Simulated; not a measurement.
## Convergence test for RbAlF4 (P4/mbm, 12 atoms in the cell)

RbAlF4 is taken in the tetragonal space group P4/mbm (No. 127), Pearson symbol tP12. Cell: a = 5.138 Å, b = 5.138 Å, c = 6.291 Å, α = 90.00°, β = 90.00°, γ = 90.00°. Rb on 2c is surrounded by 8 F at 2.927 Å. Al on 2a is surrounded by 6 F at 1.743–1.829 Å (octahedral). F1 on 4g is coordinated by 2 Al at 1.829 Å. F2 on 4e is surrounded by 1 Al at 1.743 Å and 4 Rb at 2.927 Å. (Neighbours: up to the widest gap in distance over summed covalent radii, below 1.35, at either atom; cation-cation and far metal-metal contacts left out.)

Computed with LDA (PW92), default PAW files made with PBE (plane waves).

The starting cell comes from a database of published, mostly measured structures (it also holds non-ambient and calculated ones), without a prior relaxation at this level. The program's pressure includes its estimate of the finite-basis (Pulay) stress.

Held fixed: kpoints.mp_grid.grid = 7 7 5; hamiltonian.xc = lda; hamiltonian.pseudopotentials = {kind: paw} (the program's default PAW files); scf.occupations.method = methfessel_paxton; scf.occupations.width = 0.1 eV.

ΔF is the free energy per atom less that of the last row (840 eV).

The first pressure column holds the program's estimate of the finite-basis (Pulay) stress, which hides part of the cutoff error; the other is without it.

The series runs over basis.ecutwfc = 170 eV; 210 eV; 250 eV; 295 eV; 335 eV; 380 eV; 420 eV; 485 eV; 545 eV; 630 eV; 735 eV; 840 eV.

From which setting on does the gap on the mesh stay within 0.01 eV of the last one?

From basis.ecutwfc = 335 eV on; the one before it is off by 0.014 eV. The value it settles on is 6.896 eV at this level of theory and with the other settings as held.

| basis.ecutwfc | ΔF (meV/atom) | pressure (GPa) | largest force (eV/Å) | gap on the mesh (eV) | pressure at a fixed set of plane waves (GPa) | plane waves | iterations |
|---|---|---|---|---|---|---|---|
| 170 eV | 15251.2 | -17.23 | 2.689 | 6.441 | -459.05 | 861 | 9 |
| 210 eV | 5928.4 | 2.58 | 0.969 | 6.380 | -240.88 | 1167 | 8 |
| 250 eV | 2024.4 | 0.19 | 1.114 | 6.816 | -109.40 | 1513 | 7 |
| 295 eV | 547.3 | -2.98 | 0.370 | 6.910 | -40.74 | 1921 | 7 |
| 335 eV | 154.6 | -3.02 | 0.287 | 6.904 | -16.23 | 2331 | 7 |
| 380 eV | 31.3 | -2.59 | 0.346 | 6.898 | -6.11 | 2783 | 7 |
| 420 eV | 6.3 | -2.49 | 0.363 | 6.897 | -3.31 | 3237 | 7 |
| 485 eV | 1.39 | -2.47 | 0.365 | 6.896 | -2.50 | 4067 | 7 |
| 545 eV | 1.27 | -2.48 | 0.365 | 6.896 | -2.49 | 4747 | 7 |
| 630 eV | 1.10 | -2.48 | 0.365 | 6.896 | -2.48 | 5965 | 7 |
| 735 eV | 0.77 | -2.48 | 0.365 | 6.896 | -2.51 | 7495 | 7 |
| 840 eV | 0.00 | -2.48 | 0.365 | 6.896 | -2.53 | 9149 | 7 |

The gap is read on the k-point mesh of the run and can differ from the gap over the whole zone at this level.

Keys are those of the program.
